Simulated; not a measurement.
Subject: the formation energy of ZrB2 (P6/mmm) from the elements. Reaction: 2 B (R-3m) + Zr (hcp) → ZrB2 (P6/mmm). A negative value means that the right-hand side lies lower. The value is per atom of the solid.

ZrB2 (P6/mmm), 3 atoms in the cell, k-point mesh 12×12×10 on the run's own vectors.
```yaml
crystal:
  lattice:
    - [3.17064, 0.00000, 0.00000]
    - [-1.58532, 2.74585, 0.00000]
    - [0.00000, 0.00000, 3.54342]
  atoms:
    - { symbol: Zr, position: [0.00000, 0.00000, 0.00000] }
    - { symbol: B, position: [0.33333, 0.66667, 0.50000] }
    - { symbol: B, position: [0.66667, 0.33333, 0.50000] }
```

B (R-3m), 12 atoms in the cell, k-point mesh 8×8×8 on the run's own vectors. Conventional cell: a = 4.898 Å, b = 4.898 Å, c = 12.546 Å, α = 90.00°, β = 90.00°, γ = 120.00°.

Zr (hcp, P6₃/mmc), 2 atoms in the cell, k-point mesh 24×24×12 on the run's own vectors. Conventional cell: a = 3.2309 Å, b = 3.2309 Å, c = 5.1784 Å, α = 90.00°, β = 90.00°, γ = 120.00°.

Plane-wave PAW calculations with the program, its PAW set soft_1, cutoff 500 eV. The structures are at rest with PBE; other levels are single points on them. Neutral cells; Fermi-Dirac smearing of at most 0.10 eV in the solids, energies taken to zero width. The lattices are those relaxed with PBE, so at other levels the solids can be strained. A dispersion term (D3(BJ), or D4 for r2SCAN) was computed beside these levels and is taken off wherever the name lacks it. Space groups of crystals are read within 0.01 Å. No zero-point or thermal terms. Cells are local rest points, mostly with their start's symmetry.

Problem. Predict the value from r2SCAN.

Solution. -1.07 eV/atom, for 2 B (R-3m) + Zr (hcp) → ZrB2 (P6/mmm).
